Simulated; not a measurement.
Start of a relaxation of (BaO)3/(YAs)1 rock salt (001) superlattice on YAs (YAs held in this type, which need not be the stable form):

```
CELL_PARAMETERS angstrom
      4.11924     0.00000     0.00000
      0.00000     4.11924     0.00000
      0.00000     0.00000    11.08759
ATOMIC_POSITIONS crystal
  Ba 0.00000 0.00000 0.00000
  O  0.50000 0.50000 0.00000
  Ba 0.50000 0.50000 0.24579
  O  0.00000 0.00000 0.24579
  Ba 0.00000 0.00000 0.49158
  O  0.50000 0.50000 0.49158
  Y  0.50000 0.50000 0.74579
  As 0.00000 0.00000 0.74579
```

Calculation: PBE (plane waves to 420 eV, PAW). No spin–orbit coupling. Its k-point mesh 9×9×4, Fermi–Dirac width 0.05 eV.

Held fixed: cell quantities a, b, angles; free forces relaxed under 0.02 eV/Å.

What does it relax into, and how much energy is released?

The energy falls by 0.481 eV, and the end has space group P4/mmm, which the start had and the run cannot lower.

```
CELL_PARAMETERS angstrom
      4.11924     0.00000     0.00000
      0.00000     4.11924     0.00000
      0.00000     0.00000    11.39327
ATOMIC_POSITIONS crystal
  Ba 0.00000 0.00000 0.01277
  O  0.50000 0.50000 0.99728
  Ba 0.50000 0.50000 0.24579
  O  0.00000 0.00000 0.24579
  Ba 0.00000 0.00000 0.47881
  O  0.50000 0.50000 0.49429
  Y  0.50000 0.50000 0.74579
  As 0.00000 0.00000 0.74579
```
